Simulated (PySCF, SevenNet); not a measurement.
For antifluorite K2S, the machine-learned potential SevenNet-0 (trained on PBE and PBE+U data) gives:

lattice parameter a: 7.462 Å
bulk modulus: 19.1 GPa

**Question.** What does PBE in PySCF (GTH pseudopotentials, Gaussian basis) give for the same quantities?

**Answer.** 
- lattice constant a: 7.462 Å (hardly moves)
- bulk modulus: 18.4 GPa (decreases by 3.7 %)

For comparison: lattice constant a 7.391 Å (measured, temperature not stated, not corrected to a static lattice; as tabulated in Syrotyuk et al. (2015), arXiv:1510.06546).

Changes are worked out from the printed values.

Unless a cell is named, each level is at its own relaxed cell (SevenNet-0 34.62, PBE 34.63 Å³/atom).
